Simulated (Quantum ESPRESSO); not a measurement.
## A series of runs on SrZn2Ge2 (P1, 5 atoms in the cell)

```yaml
crystal:
  lattice:
    - [-2.19493, 2.19493, 5.26250]
    - [2.19493, -2.19493, 5.26250]
    - [2.19493, 2.19493, -5.26250]
  atoms:
    - { symbol: Sr, position: [0.99993, 0.99560, 0.99247] }
    - { symbol: Zn, position: [0.24199, 0.74790, 0.49574] }
    - { symbol: Zn, position: [0.75453, 0.24979, 0.50209] }
    - { symbol: Ge, position: [0.62451, 0.62151, 0.00337] }
    - { symbol: Ge, position: [0.37904, 0.38521, 0.00632] }
```

Base run A: PBEsol, PSlibrary ultrasoft (PBE) pseudopotentials (Quantum ESPRESSO), self-consistent single point.

Its settings: ecutwfc = 50 Ry; ecutrho = 350 Ry; occupations = smearing; smearing = fd; degauss = 0.0073499 Ry; input_dft = pbesol; K_POINTS = automatic 4 4 6 0 0 0; conv_thr = 1e-10 Ry; mixing_beta = 0.5.

The starting cell comes from a database of computed structures (which also holds hypothetical and non-ambient phases and stackings), without a prior relaxation at this level. Its atoms were displaced at random from the sites of space group no. 139.

ΔF is the free energy per atom less that of run A. 

Run A gave: pressure (GPa) -1.76; largest force (eV/Å) 0.233; k-points 128.

Runs:
- B: K_POINTS = automatic 3 3 3 0 0 0
- C: K_POINTS = automatic 3 3 3 1 1 1
- D: K_POINTS = automatic 3 3 4 0 0 0
- E: K_POINTS = automatic 3 3 4 1 1 1
- F: K_POINTS = automatic 4 4 5 0 0 0
- G: K_POINTS = automatic 4 4 5 1 1 1
- H: K_POINTS = automatic 4 4 6 1 1 1
- I: K_POINTS = automatic 4 4 6 0 0 1

Question: What does run F change against A?

Answer: The free energy goes up by 4.9 meV/atom, the pressure goes from -1.76 to -1.64 GPa and the largest force moves little (0.233 to 0.237 eV/Å).

| run | ΔF (meV/atom) | pressure (GPa) | largest force (eV/Å) | k-points |
|---|---|---|---|---|
| A | 0.00 | -1.76 | 0.233 | 128 |
| B | 13.0 | -1.65 | 0.325 | 14 |
| C | 78.0 | -1.38 | 0.224 | 14 |
| D | -4.6 | -1.79 | 0.243 | 57 |
| E | 20.6 | -1.26 | 0.230 | 60 |
| F | 4.9 | -1.64 | 0.237 | 137 |
| G | 0.24 | -1.69 | 0.234 | 140 |
| H | -9.3 | -1.85 | 0.246 | 144 |
| I | -7.6 | -1.73 | 0.246 | 124 |
